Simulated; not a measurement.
Starting structure for a slab of composition Si4I (20 atoms a cell, 13.7 Å from the lowest to the highest atom), built from the crystal Si of space group 227, at the in-plane lattice given.

```
CELL_PARAMETERS angstrom
      3.83959     0.00000     0.00000
      0.00000     7.67918     0.00000
      0.00000     0.00000    31.00000
ATOMIC_POSITIONS crystal
  Si 0.00000 0.09569 0.62468
  Si 0.00000 0.40431 0.62468
  Si 0.50000 0.00000 0.58786
  Si 0.50000 0.50000 0.58786
  Si 0.50000 0.25000 0.54407
  Si 0.50000 0.75000 0.54407
  Si 0.00000 0.25000 0.50028
  Si 0.00000 0.75000 0.50028
  Si 0.00000 0.50000 0.45649
  Si 0.00000 0.00000 0.45649
  Si 0.50000 0.50000 0.41270
  Si 0.50000 0.00000 0.41270
  Si 0.50000 0.75000 0.36891
  Si 0.50000 0.25000 0.36891
  Si 0.00000 0.84569 0.33209
  Si 0.00000 0.15431 0.33209
  I  0.00000 0.98027 0.69871
  I  0.00000 0.51973 0.69871
  I  0.00000 0.73027 0.25806
  I  0.00000 0.26973 0.25806
```

Calculation: PBE (plane waves to 420 eV, PAW).

Model: 20-atom slab, 5x3x1 mesh, Fermi-Dirac 0.025 eV, dipole correction, all atoms relaxed; symmetry of the start imposed; no spin, no spin-orbit, no U.

Question: Which atoms move most when this structure relaxes, how far, and what energy is gained?

Answer: the energy falls by 0.53 eV. Moves over a fifth of the largest (Å, atoms counted from 1):

| atom | Δx | Δy | Δz |
|---|---|---|---|
| I18 | 0.00 | -0.36 | 0.27 |
| I19 | 0.00 | 0.36 | -0.27 |
| Si2 | 0.00 | -0.03 | 0.17 |
| Si15 | 0.00 | 0.03 | -0.17 |
| Si6 | 0.00 | -0.05 | 0.15 |
| Si11 | 0.00 | 0.05 | -0.15 |
| Si4 | 0.00 | -0.10 | 0.11 |
| Si13 | 0.00 | 0.10 | -0.11 |
| Si5 | 0.00 | 0.06 | -0.11 |
| Si8 | 0.00 | -0.06 | 0.11 |
| Si9 | 0.00 | 0.06 | -0.11 |
| Si12 | 0.00 | -0.06 | 0.11 |
| Si7 | 0.00 | 0.06 | -0.10 |
| Si10 | 0.00 | -0.06 | 0.10 |
| Si3 | 0.00 | 0.09 | -0.04 |
| Si14 | 0.00 | -0.09 | 0.04 |
| I17 | 0.00 | -0.10 | 0.03 |
| I20 | 0.00 | 0.10 | -0.03 |

Path of the relaxation:

```tsv
step	E − E_final (eV)	largest force component (eV/Å)
1	0.525	0.731
2	0.092	0.197
3	0.009	0.097
4	0.001	0.030
5	0.000	0.009
6	0.000	0.013
```
